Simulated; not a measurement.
Results of r²SCAN+SOC (PAW) for BaMg2P2 (P-3m1, No. 164, 5 atoms in the cell; start mp-8278).

Run with plane-wave cutoff 560 eV, 12×12×6 k mesh (along the axes of the cell as run), Fermi–Dirac smearing 0.01 eV, PAW data made under PBE.

Cell (relaxed with PBEsol):

Space group P-3m1 (No. 164); a = b = 4.3423 Å, c = 7.5012 Å, α = β = 90.00°, γ = 120.00°

```tsv
atom	site	symmetry	x	y	z
Ba	1a	-3m.	0.0000	0.0000	0.0000
Mg	2d	3m.	0.6667	0.3333	0.3760
P	2d	3m.	0.3333	0.6667	0.2735
```

Task: What does this level give for the band gap, smallest direct gap on the k points sampled and direct gap at Γ?

Result: 
- band gap: 1.48 eV (indirect)
- smallest direct gap on the k points sampled: 2.08 eV
- direct gap at Γ: 2.54 eV

Note: cell and atoms aren't relaxed at this level (largest force component 0.20 eV/Å, pressure 1.4 GPa).

The result took very roughly 7 core-minutes.

A start named mp-… is a Materials Project structure, which need not be a measured phase.

The program is a code for electronic structure.
